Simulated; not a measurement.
Start of a relaxation of rock-salt YP (0 0 1) on zinc-blende InP (0 0 1) (film strained to the substrate, faces as cut), prepared with a machine-learned potential:

```xyz
19
Lattice="4.2144 0.0000 0.0874 0.0000 4.2144 -0.0656 2.3429 1.6678 26.9865" Properties=species:S:1:pos:R:3 pbc="T T T"
In     4.4515     4.0864     5.3983
In     2.4873     1.9389     2.4134
In     4.3508     4.1264    11.3358
In     2.2899     1.9835     8.3551
In     2.1260     2.1846    14.3048
P      4.5291     1.9527     3.9397
P      2.2789     4.0295     0.8328
P      4.3704     2.0024     9.8803
P      2.3183     4.0751     6.8388
P      4.2032     2.0108    15.8825
P      2.2091     4.2348    12.7846
P      1.9459     1.3252    20.4590
P      4.1539     3.2805    17.7354
P      5.8967     5.6595    25.9692
P      3.9444     3.5020    23.2367
Y      4.0696     3.4555    20.4870
Y      2.0551     1.2568    17.7330
Y      3.8555     3.5558    25.9605
Y      6.0717     5.6207    23.2240
```

Computed with PBE (plane waves to 420 eV, PAW). Scalar-relativistic, without spin–orbit coupling; the runs are not spin-polarised. Its k-point mesh 7×7×1, Fermi–Dirac width 0.05 eV.

Held fixed: cell quantities a, b, gamma; free forces relaxed under 0.04 eV/Å.

**Question.** What does it relax into, and how much energy is released?

**Answer.** The energy falls by 0.244 eV, and the end has space group C2.

```xyz
19
Lattice="4.2128 0.0012 0.1447 0.0014 4.2132 -0.1180 2.7048 1.3363 27.1956" Properties=species:S:1:pos:R:3 pbc="T T T"
In     4.7013     4.0627     5.4554
In     2.7416     1.8699     2.4526
In     4.5018     4.2242    11.4174
In     2.4973     2.0389     8.4231
In     2.2896     2.2465    14.3937
P      4.7870     1.9141     4.0117
P      2.3658     3.9333     0.8311
P      4.5524     2.0777     9.9894
P      2.5456     4.1037     6.8701
P      4.3429     1.8601    16.0246
P      2.3438     4.3012    12.8478
P      2.0807     0.8697    20.6042
P      4.2850     3.0858    17.8573
P      6.3078     5.2234    26.2013
P      4.1102     3.0373    23.4268
Y      4.1960     2.9655    20.6601
Y      2.1717     0.9306    17.8956
Y      4.1533     3.1105    26.1361
Y      6.2064     5.1526    23.3974
```
